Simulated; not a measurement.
**Response to strain in PtSe2**

The reference is PtSe2 in the CdI2 type structure (space group P-3m1, No. 164; layered; relaxed with 0.1 eV smearing).

```yaml
crystal:
  lattice:
    - [3.77223, 0.00000, 0.00000]
    - [-1.88611, 3.26684, 0.00000]
    - [0.00000, 0.00000, 4.82115]
  atoms:
    - { symbol: Pt, position: [0.00000, 0.00000, 0.00000] }
    - { symbol: Se, position: [0.33333, 0.66667, 0.26550] }
    - { symbol: Se, position: [0.66667, 0.33333, 0.73450] }
```

Strains are applied to the cell and any free atomic positions relax.

Method: PBE-D3(BJ), PAW, cutoff 420 eV, without spin-orbit coupling.

Candidates:
(a) isotropic strain −1.50 %
(b) isotropic strain +1.00 %
(c) isotropic strain −2.00 %
(d) isotropic strain +0.50 %

Notes on the quantities. energy relative to the base: free energy F.

Q: Order them by energy relative to the base, lowest first.

A: (d) isotropic strain +0.50 % (+1.1 meV/atom), (b) isotropic strain +1.00 % (+4.4 meV/atom), (a) isotropic strain −1.50 % (+11 meV/atom), (c) isotropic strain −2.00 % (+20 meV/atom)

Stability against distortions was not tested. The final runs are not spin-polarised.
